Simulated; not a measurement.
Base system: MoTe2 in the 2H-MoS2 type structure (space group P6_3/mmc, No. 194; a = 3.4966 Å, c = 13.6958 Å; layered, stacked along the Cartesian z axis).

Now apply this change: a free-standing slab of 3 layers (9 atoms, 3 a layer) is cut normal to the stacking axis, with 15 Å of vacuum and the in-plane cell relaxed.

Levels (PAW): PBE-D3(BJ) (420 eV, without spin-orbit coupling); r2SCAN (500 eV, no spin-orbit coupling).

The geometry is relaxed with PBE-D3(BJ).

* **PBE-D3(BJ) band gap**: 0.72 eV
* **PBE-D3(BJ) smallest direct gap**: 1.11 eV
* **PBE-D3(BJ) width of the top valence band**: 1.00 eV

Problem. How does going to r2SCAN change the band gap, smallest direct gap and width of the top valence band?

Solution. The band gap rises by 0.14 eV to 0.86 eV; the smallest direct gap rises by 0.09 eV, from 1.11 eV to 1.20 eV; the width of the top valence band rises by 0.06 eV (1.00 eV → 1.06 eV).

Single points use the geometry relaxed with PBE-D3(BJ). Spin-orbit coupling, missing from the scalar runs, can matter with Te. No phonon test of stability was made. The D3 term's C6 switches between coordination references near this geometry, which can add small steps to energies.
